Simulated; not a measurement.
Here is the system:

End structure of the (115) surface of silicon (in the relaxation 2 Si–Si bonds formed), unpaired: 0 pairs of surface atoms bonded, no caps (bottom of the slab: built like the top, H on every dangling bond, free):

```
CELL_PARAMETERS angstrom
      7.73575     0.00000     0.00000
      1.93394    10.04903     0.00000
      0.00000     0.00000    30.00000
ATOMIC_POSITIONS crystal
  Si 0.09252 0.00425 0.32217
  Si 0.40584 0.00106 0.32230
  Si 0.43764 0.21706 0.34470
  Si 0.95451 0.22065 0.34498
  Si 0.18537 0.63431 0.35743
  Si 0.49916 0.63195 0.35754
  Si 0.52284 0.85028 0.37936
  Si 0.05063 0.85241 0.37865
  Si 0.18491 0.26803 0.38987
  Si 0.68649 0.25279 0.38603
  Si 0.62492 0.47707 0.41316
  Si 0.13346 0.48815 0.41504
  Si 0.27556 0.89238 0.42679
  Si 0.77900 0.88541 0.41926
  Si 0.72310 0.10736 0.44822
  Si 0.22120 0.11530 0.45020
  Si 0.37245 0.51699 0.45965
  Si 0.86814 0.52076 0.45673
  Si 0.81296 0.74296 0.48307
  Si 0.31619 0.73935 0.48578
  Si 0.46296 0.14815 0.49317
  Si 0.96296 0.14815 0.49317
  Si 0.90741 0.37037 0.51949
  Si 0.40741 0.37037 0.51949
  Si 0.55556 0.77778 0.52826
  Si 0.05556 0.77778 0.52826
  Si 0.00000 0.00000 0.55458
  Si 0.50000 0.00000 0.55458
  Si 0.64783 0.40657 0.56275
  Si 0.15103 0.40459 0.56500
  Si 0.09395 0.62708 0.59113
  Si 0.59383 0.63021 0.58779
  Si 0.74155 0.03231 0.59804
  Si 0.23882 0.04418 0.59869
  Si 0.18172 0.26358 0.62981
  Si 0.68950 0.25494 0.62304
  Si 0.83147 0.64875 0.63378
  Si 0.33800 0.67313 0.63379
  Si 0.28135 0.89731 0.66128
  Si 0.78518 0.86878 0.65764
  Si 0.91168 0.29611 0.67185
  Si 0.44026 0.28653 0.67149
  Si 0.50750 0.50089 0.67626
  Si 0.79165 0.51715 0.69674
  Si 0.99536 0.97386 0.68952
  Si 0.52642 0.97607 0.69049
  Si 0.55939 0.15295 0.73368
  Si 0.87637 0.15104 0.73216
  H  0.03314 0.96691 0.27702
  H  0.48416 0.96246 0.27727
  H  0.41342 0.30942 0.30519
  H  0.93193 0.31369 0.30567
  H  0.12699 0.59552 0.31234
  H  0.57426 0.59720 0.31191
```

Model: 54-atom slab, 13.8 Å thick at the start with caps and adatoms (thin: gaps and levels are the slab's own), 4x3x1 mesh, Fermi-Dirac 0.025 eV, dipole correction, 8 atoms held, the rest relaxed; no symmetry held; no spin, no spin-orbit, no U. In PBE it lies 0.12 eV a 1x1 cell over the lowest computed structure of the same composition (2 pairs of surface atoms bonded, no caps, spin-polarised start).

Task: Estimate the highest filled level below the top vacuum level that PBE returns for this input.

Result: 5.05 eV

Task: What gap of the slab on its k-mesh does PBE give?

Result: 0.54 eV
